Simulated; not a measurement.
Worked calculations on one periodic cell of amorphous Si27N40B4: Si27N40B4, 71 atoms, volume 791.1 Å³, made by a melt-quench on the CHGNet potential and relaxed with DFT. N atoms were pushed apart under 1.9 Å during the dynamics, to hinder bonds among them. It is a model cell: composition and starting density were chosen by hand, and all elements were melted together. Cycles of charging were run to anneal it. Method: PBE, scalar-relativistic without spin-orbit coupling (plane waves to 420 eV, PAW). Sampling: a 2×2×2 Γ-centred mesh; Fermi-Dirac width 0.02 eV; no spin polarisation. Its volume was relaxed, its shape was free, and it stands at a mean pressure of 0.1 GPa with stress components up to 0.1 GPa; the relaxation ran on the zone centre alone. Its density went from a set 2.89 to 2.86 g/cm³. The cell is small and was quenched far faster than a real film, so it is one sample of the glass.

### Question
Count formal charges (Si +4, N -3, B +3). What does the count lead one to expect at the Fermi level, and what does the calculation give?

### Answer
27 × (+4) + 40 × (-3) + 4 × (+3) = 0. The charges balance, so the anion-derived valence states can be full and a gap can open. On this mesh the highest filled and lowest empty level lie 2.71 eV apart, the PBE gap of this cell, with a localised state at one edge or both.

Four energies for an added electron at PBE on the zone centre alone (charged cells in a uniform background, spin-polarised): neutral at the neutral geometry -33201.982 eV; charged at the neutral geometry -33192.175 eV; charged and relaxed -33192.388 eV; neutral at the charged geometry -33201.261 eV.

### Question
Find the two relaxation energies and their sum, the reorganisation energy.

### Answer
On charging: -33192.175 − (-33192.388) = 0.213 eV. On discharging: -33201.261 − (-33201.982) = 0.721 eV. The sum is 0.934 eV. The carrier's level spreads over 14 of the 71 atoms' worth, so it counts as partly localised, most on one Si atom with neighbours N 1.74 Å, N 1.84 Å, N 1.89 Å, N 1.96 Å, N 1.98 Å (neutral geometry). The values are uncorrected: the image energy of a point charge in this cell, 2.84 × 14.40 / (2 × 9.2) = 2.2 eV before screening, is screened by electrons alone at the fixed geometry and by ions too after relaxing, and the carrier can be spread before it relaxes, so the charging term can be off by up to that value times 1/ε∞, some tenths of an eV. The discharging term compares two neutral cells, which have no image energy. PBE's self-interaction favours spread-out carriers, so a hybrid can localise more.

Four energies for a hole at PBE on the zone centre alone (charged cells in a uniform background, spin-polarised): neutral at the neutral geometry -33201.982 eV; charged at the neutral geometry -33208.847 eV; charged and relaxed -33209.434 eV; neutral at the charged geometry -33201.076 eV.

### Question
Find the two relaxation energies and their sum, the reorganisation energy.

### Answer
On charging: -33208.847 − (-33209.434) = 0.587 eV. On discharging: -33201.076 − (-33201.982) = 0.906 eV. The sum is 1.493 eV. The carrier's level spreads over 4 of the 71 atoms' worth, so it counts as localised, most on one N atom with neighbours Si 1.78 Å, Si 1.78 Å, Si 1.96 Å (neutral geometry). The values are uncorrected: the image energy of a point charge in this cell, 2.84 × 14.40 / (2 × 9.2) = 2.2 eV before screening, is screened by electrons alone at the fixed geometry and by ions too after relaxing, and the carrier can be spread before it relaxes, so the charging term (not the discharging one, which compares two neutral cells) can be off by up to that value times 1/ε∞, some tenths of an eV. PBE's self-interaction favours spread-out carriers, so a hybrid can localise more.
